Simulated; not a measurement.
How the smallest direct gap on the k points sampled of ZrO₂ (P4₂/nmc, No. 137; high-temperature phase) moves with the method

No measured gap is used here.

```csv
level (code),value (eV)
LDA+SOC,4.01
PBE,4.13
r²SCAN,___
B3LYP (VWN-RPA form),6.08
Hartree–Fock,14.76
```

Q: What belongs in the gaps?

A: 
- r²SCAN, value (eV): 4.68

At these levels the smallest gap is indirect and lower: LDA+SOC 3.91, PBE 4.01, r²SCAN 4.56, B3LYP (VWN-RPA form) 5.99, Hartree–Fock 14.64 eV. Computed values are for a static lattice. Spin–orbit coupling is included only where a level's name says +SOC; with heavier elements it mostly lowers gaps and can invert bands.  Values are at the measured cell. Cutoffs and k meshes differ between the levels. The program's density-functional and Hartree–Fock values are scalar-relativistic unless marked +SOC, with PAW data made under PBE.
